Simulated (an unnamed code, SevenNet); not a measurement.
For ZrAl₃ (I4/mmm, No. 139), the machine-learned potential SevenNet-0 (trained on PBE and PBE+U data) gives:

```
Quantity                                Result
------------------------------  --------------
equilibrium lattice constant a         4.012 Å
c axis length                         17.378 Å
enthalpy of formation           -0.492 eV/atom
```

Q: What does HSE06 in the unnamed code (plane waves, PAW) give for the same quantities?

A: 
- lattice constant a: 3.998 Å (drops by 0.3 %)
- lattice parameter c: 17.254 Å (decreases by 0.7 %)
- formation enthalpy: -0.562 eV/atom (moves by -0.070 eV/atom)

For comparison: formation enthalpy -0.502 ± 0.01 eV/atom (measured, 298 K, copied from a table, unchecked, no zero-point or thermal correction; as tabulated in Wang et al. (2021), doi:10.1038/s41598-021-94550-5).

Changes are worked out from the printed values.

Unless a cell is named, each level is at its own relaxed cell (SevenNet-0 17.48, HSE06 17.24 Å³/atom).

The unnamed code's density-functional and Hartree–Fock values are scalar-relativistic unless marked +SOC, with PAW data made under PBE.

The unnamed code is a first-principles code.
